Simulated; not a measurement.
**Point defects in W**

Start from a 12-atom supercell of W in the bcc (W type) structure (space group Im-3m, No. 229; a = 3.184 Å) at its relaxed geometry.

One neutral defect a cell, atoms relaxed at fixed cell.

Calculations: PBE, PAW, 420 eV (without spin-orbit coupling).

```csv
change,pressure,largest displacement of a host atom from its site in the perfect cell
perfect supercell,0.1 GPa,–
Li interstitial (started 1.61 Å from the nearest host atom),16.9 GPa,0.36 Å
B on a W site,-6.3 GPa,0.06 Å
Cr on a W site,-5.6 GPa,0.02 Å
W interstitial (started 1.61 Å from the nearest host atom),42.5 GPa,1.18 Å
"Bi on a W site, symmetric start",10.1 GPa,0.08 Å
```

The magnetic state is the one reached from the starting moments; the real material's order can differ, and small cells can't hold many antiferromagnetic ones. The cell is small, so the values are those of an ordered compound at a high defect concentration; dilute-limit values will differ. Defects with a symmetric start kept the site's symmetry and may sit on a saddle; the others started slightly shaken. Seeded moments were not kept for Cr on a W site. Spin-polarised in the final run: Cr on a W site; the other runs are not.
